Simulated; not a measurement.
A 48-atom cell of Ge on the Si site in TiSi2 (Fddd), charge 0, off equilibrium (a step of a relaxation). Level of theory: PBE, PAW (plane waves to 420 eV). 4×5×4 shifted k-points, no spin polarisation. The relaxation began from host sites. No random moves were made, so the site's symmetry is held.

```
48
Lattice="9.610 0.000 0.000 0.000 8.265 0.000 0.000 0.000 8.567" Properties=species:S:1:pos:R:3 pbc="T T T"
Ti     0.000     0.000     4.283
Ti     0.000     4.132     0.000
Ti     1.201     2.066     6.425
Ti     1.201     6.198     2.142
Ti     2.402     0.000     0.000
Ti     2.402     4.132     4.283
Ti     3.604     2.066     2.142
Ti     3.604     6.198     6.425
Ge     0.000     1.348     0.000
Si     0.000     2.785     4.283
Si     0.000     5.480     4.283
Si     0.000     6.917     0.000
Si     1.201     0.718     2.142
Si     1.201     3.414     2.142
Si     1.201     4.851     6.425
Si     1.201     7.546     6.425
Si     2.402     1.348     4.283
Si     2.402     2.785     0.000
Si     2.402     5.480     0.000
Si     2.402     6.917     4.283
Si     3.604     0.718     6.425
Si     3.604     3.414     6.425
Si     3.604     4.851     2.142
Si     3.604     7.546     2.142
Ti     4.805     0.000     4.283
Ti     4.805     4.132     0.000
Ti     6.006     2.066     6.425
Ti     6.006     6.198     2.142
Ti     7.208     0.000     0.000
Ti     7.208     4.132     4.283
Ti     8.409     2.066     2.142
Ti     8.409     6.198     6.425
Si     4.805     1.348     0.000
Si     4.805     2.785     4.283
Si     4.805     5.480     4.283
Si     4.805     6.917     0.000
Si     6.006     0.718     2.142
Si     6.006     3.414     2.142
Si     6.006     4.851     6.425
Si     6.006     7.546     6.425
Si     7.208     1.348     4.283
Si     7.208     2.785     0.000
Si     7.208     5.480     0.000
Si     7.208     6.917     4.283
Si     8.409     0.718     6.425
Si     8.409     3.414     6.425
Si     8.409     4.851     2.142
Si     8.409     7.546     2.142
```

### Question
Which atoms (counted from 1) feel the largest forces, and how much energy is released by the end of this relaxation?

### Answer

```json
[
 {"atom": "Si13", "Fx": "0.21", "Fy": "-0.09", "Fz": "0.35", "size (eV/Å)": "0.42"},
 {"atom": "Si45", "Fx": "-0.21", "Fy": "-0.09", "Fz": "-0.35", "size (eV/Å)": "0.42"},
 {"atom": "Ti31", "Fx": "-0.14", "Fy": "0.07", "Fz": "0.25", "size (eV/Å)": "0.30"},
 {"atom": "Ti3", "Fx": "0.14", "Fy": "0.07", "Fz": "-0.25", "size (eV/Å)": "0.30"},
 {"atom": "Si12", "Fx": "0.00", "Fy": "-0.28", "Fz": "0.00", "size (eV/Å)": "0.28"}
]
```
Relaxation lowers the energy by 0.041 eV.
